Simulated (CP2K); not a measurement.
CP2K run on TiBeB (P1, 3 atoms in the cell): relaxation of the atoms.

Computed with LDA (Pade form), GPW, DZVP-MOLOPT-SR-GTH basis, GTH-PADE potentials (GTH_POTENTIALS) (CP2K 2026.2).

The change in words: atoms moved at random; EPS_SCF: 1e-06 → 1e-07; EXTRAPOLATION: default → USE_GUESS; MAX_FORCE: default → 1e-04; RMS_FORCE: default → 6e-05. Reference geometry:
```
CELL_PARAMETERS angstrom
      3.27824     0.00000     0.00000
     -1.63912     2.83904     0.00000
      0.00000     0.00000     3.14291
ATOMIC_POSITIONS crystal
  Ti 0.00000 0.00000 0.00000
  Be 0.33333 0.66667 0.50000
  B  0.66667 0.33333 0.50000
```

Reference input (self-consistent single point, DFT LDA (Pade form), GPW, DZVP-MOLOPT-SR-GTH basis, GTH-PADE potentials (GTH_POTENTIALS)): CUTOFF = 600 Ry; REL_CUTOFF = 40 Ry; SMEAR/METHOD = FERMI_DIRAC; ELECTRONIC_TEMPERATURE = 1160.45 K; KPOINTS/SCHEME = MONKHORST-PACK 8 8 7; GAMMA_CENTERED = T; XC_FUNCTIONAL = PADE; Ti/BASIS_SET = DZVP-MOLOPT-SR-GTH; Ti/POTENTIAL = GTH-PADE-q12; Be/BASIS_SET = DZVP-MOLOPT-SR-GTH; Be/POTENTIAL = GTH-PADE-q4; B/BASIS_SET = DZVP-MOLOPT-SR-GTH. This run's input differs from it in these lines:

```diff
@@ -2,3 +2,3 @@
   PROJECT scf
-  RUN_TYPE ENERGY_FORCE
+  RUN_TYPE GEO_OPT
   PRINT_LEVEL MEDIUM
@@ -14,2 +14,3 @@
       EPS_DEFAULT 1E-10
+      EXTRAPOLATION USE_GUESS
     &END QS
@@ -22,3 +23,3 @@
       SCF_GUESS ATOMIC
-      EPS_SCF 1E-6
+      EPS_SCF 1E-7
       MAX_SCF 100
@@ -69,5 +70,5 @@
     &COORD
-      Ti       0.00000000     0.00000000     0.00000000
-      Be      -0.00000164     1.89269361     1.57145500
-      B        1.63912164     0.94634539     1.57145500
+      Ti      -0.05913781     0.04792582     0.02914735
+      Be       0.08504574     1.85820497     1.56550547
+      B        1.61321207     0.93290822     1.54825718
     &END COORD
@@ -93,2 +94,18 @@
 &END FORCE_EVAL
+&MOTION
+  &GEO_OPT
+    OPTIMIZER BFGS
+    MAX_ITER 60
+    MAX_FORCE 1E-4
+    RMS_FORCE 6E-5
+  &END GEO_OPT
+  &PRINT
+    &CELL ON
+    &END CELL
+    &RESTART OFF
+    &END RESTART
+    &RESTART_HISTORY OFF
+    &END RESTART_HISTORY
+  &END PRINT
+&END MOTION
```

Log, with long lists cut:

```
 SCF WAVEFUNCTION OPTIMIZATION

  Step     Update method      Time    Convergence         Total energy    Change
     1 NoMix/Diag. 0.30E+00      -     1.82757597       -76.5070644545 -7.65E+01
     2 Broy./Diag. 0.30E+00      -     0.26821998       -77.0083087628 -5.01E-01
     3 Broy./Diag. 0.30E+00      -     0.01459744       -75.3494827947  1.66E+00
     4 Broy./Diag. 0.30E+00      -     0.01498828       -75.5754014730 -2.26E-01
     5 Broy./Diag. 0.30E+00      -     0.00480441       -75.5776130980 -2.21E-03
     6 Broy./Diag. 0.30E+00      -     0.00195005       -75.6157848548 -3.82E-02
   [... 2 lines left out ...]
     9 Broy./Diag. 0.30E+00      -     0.00001147       -75.5963725948  6.20E-04
    10 Broy./Diag. 0.30E+00      -     0.00000292       -75.5963447755  2.78E-05
    11 Broy./Diag. 0.30E+00      -     0.00000114       -75.5963325895  1.22E-05
    12 Broy./Diag. 0.30E+00      -     0.00000007       -75.5963381021 -5.51E-06
  *** SCF run converged in    12 steps ***

  Overlap energy of the core charge distribution:               0.00000000178142
  Self energy of the core charge distribution:               -126.63766419418815
  Core Hamiltonian energy:                                     29.58028624181930
  Hartree energy:                                              32.48020636325046
  Exchange-correlation energy:                                -11.01759229636637
  Electronic entropic energy:                                  -0.00157421843934
  Fermi energy:                                                 0.34020056350568

  Total energy:                                               -75.59633810213882
  Total energy (extrapolated to T->0):                        -75.59555099291914

                     Mulliken Population Analysis

   [... lines left out ...]
  Fermi energy:                                                 0.34001009350607
  Total energy:                                               -75.60083660866900
  Fermi energy:                                                 0.33985340078954
  Total energy:                                               -75.60195116937275
 ***                    GEOMETRY OPTIMIZATION COMPLETED                      ***
  Fermi energy:                                                 0.33985340078954
  Total energy:                                               -75.60195116937275
   [... lines left out ...]
       1     Ti       1         12.089773                             -0.089773
       2     Be       2          3.713713                              0.286287
       3     B        3          3.196515                             -0.196515
 # Total charge                             19.000000                 -0.000000

 ENERGY| Total FORCE_EVAL ( QS ) energy [hartree]            -75.601951169372754
```

The run converged. 

Summary of the result:
- Free energy E − TS: -2057.2339 eV
- Fermi level (on the code's own zero): 9.25 eV
- Pressure: -8.66 GPa
- Largest force (vector length): 0.006 eV/Å
- Relaxation steps: 7

The starting cell comes from a database of computed structures (which also holds hypothetical and non-ambient phases and stackings), without a prior relaxation at this level. For this run, on top of that: atoms moved at random. Spin polarisation is off. Values carry the incompleteness of an atom-centred basis.

Cost on one core of a shared machine: roughly 3 min.
